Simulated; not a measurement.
A geometry from early in the relaxation of CH3 on the 1x1 (110) surface of bcc Mo, one in a 2x2 cell, started at the site 'bridge Mo-Mo (span 2.7 Å)'.

```
CELL_PARAMETERS angstrom
      5.47470     0.00000     0.00000
     -1.82490     5.16159     0.00000
      0.00000     0.00000    26.00000
ATOMIC_POSITIONS crystal
  Mo 0.25000 0.25000 0.37429
  Mo 0.25000 0.75000 0.37429
  Mo 0.75000 0.25000 0.37429
  Mo 0.75000 0.75000 0.37429
  Mo 0.00000 0.00000 0.45665
  Mo 0.00000 0.50000 0.45665
  Mo 0.50000 0.00000 0.45665
  Mo 0.50000 0.50000 0.45665
  Mo 0.25000 0.25000 0.54335
  Mo 0.25000 0.75000 0.54335
  Mo 0.75000 0.25000 0.54335
  Mo 0.75000 0.75000 0.54335
  Mo 0.00000 0.00000 0.62571
  Mo 0.00000 0.50000 0.62571
  Mo 0.50000 0.00000 0.62571
  Mo 0.50000 0.50000 0.62571
  C  0.00000 0.25000 0.69879
  H  0.18814 0.25000 0.71302
  H  0.96353 0.42282 0.71302
  H  0.84833 0.07718 0.71302
```

Model: 20-atom slab, 6.5 Å thick at the start under the adsorbate (thin: gaps and levels are the slab's own), 6x6x1 mesh, Fermi-Dirac 0.1 eV, dipole correction, one frame; no symmetry held; no spin, no spin-orbit, no U, no dispersion correction.

### Question
Which of the free atoms feel forces over three tenths of the largest with PBE, and what are they? Held atoms (counted from 1): 1, 2, 3, 4, 5, 6, 7, 8.

### Answer


| atom | Fx (eV/Å) | Fy | Fz |
|---|---|---|---|
| C17 | 0.61 | -0.24 | -0.61 |
| Mo14 | -0.33 | -0.27 | 0.40 |
| H19 | -0.32 | 0.32 | 0.27 |
| Mo13 | 0.19 | 0.27 | 0.41 |
| Mo15 | -0.21 | 0.03 | -0.47 |
| H20 | -0.27 | -0.16 | 0.35 |
| H18 | 0.15 | 0.05 | 0.42 |
| Mo16 | 0.15 | -0.04 | -0.40 |
| Mo10 | -0.08 | 0.24 | -0.15 |
| Mo12 | 0.11 | -0.22 | -0.06 |
